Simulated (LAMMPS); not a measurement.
An MD run on Cr (bcc), a cell 115 Å long along the (001) normal (6318 atoms) with 53 % of it melted and the whole then held at 1530 K and zero normal pressure.

Model: classical MD, pair style meam, file MoCoNiVFeAlCr_2nn.meam; code LAMMPS.

```csv
t (ps),crystalline share
0.000,0.474
2.000,0.503
4.000,0.538
6.000,0.551
8.000,0.576
10.00,0.587
12.00,0.601
14.00,0.639
16.00,0.654
18.00,0.685
20.00,0.704
22.00,0.726
24.00,0.741
26.00,0.763
28.00,0.783
30.00,0.796
32.00,0.819
34.00,0.836
36.00,0.868
38.00,0.908
```

Q: Read off the interface speed (growth positive), the direction.

A: The speed of each of the two interfaces is the slope of the share times half the cell length. interface speed (growth positive): 60 ± 2 m/s; direction: the crystal grows.
